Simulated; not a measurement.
CoSi2 (fluorite type), cell Co32Si64, started from the crystal [in the run: it stayed crystalline; mean temperature 1261 K (target 1200 K)]; MD at a mean temperature of 1261 K and a mean pressure of 0.0 GPa, 8.0 ps sampled (in preparation the cell's shape was held), k-points: one point, (1/4, 1/4, 1/4), no spin polarisation or spin-orbit coupling.

Prepared at the same level. The single k-point off the zone centre breaks the cell's symmetry and adds a spurious shear stress. Local magnetic moments are left out. On the run's last frame a denser k-mesh moved the forces by 0.033 eV/Å rms, the static pressure by 0.01 GPa and the free energy by 3 meV/atom, which is about how far such values are converged. Warnings of the run: stress scf threshold loose, symmetry auto disabled.

Give the Si-Co-Si angle; Co-Si-Si angle; Si-Si-Si angle; Co-Si-Co angle at the level PBE run with an electronic-structure code.


The Si-Co-Si angle is mean 101°, spread 34°, most frequent near 70°, the Co-Si-Si angle is mean 90°, spread 36°, most frequent near 56° and the Si-Si-Si angle is mean 106°, spread 33°, most frequent near 88°. The Co-Si-Co angle comes out as mean 109°, spread 7°, most frequent near 110°.
